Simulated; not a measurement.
The complex Mo vacancy + H interstitial in bcc Mo (the Mo site; off centre in the vacancy) and its isolated parts, neutral cells.

These are PBE, PAW (plane waves to 420 eV) values and carry that method's errors. Details: 54-site cell; 4×4×4 shifted k-points; not converged in cell size; the relaxation kept the symmetry of the starting site.

```
defect                       charge  E_f, elements as references (eV)
---------------------------  ------  --------------------------------
Mo vacancy                        0                              2.96
H interstitial                    0                              0.51
Mo vacancy + H interstitial       0                              2.55
```

Binding energy, the parts less the complex: 2.96 + 0.51 − (2.55) = 0.92 eV, bound.
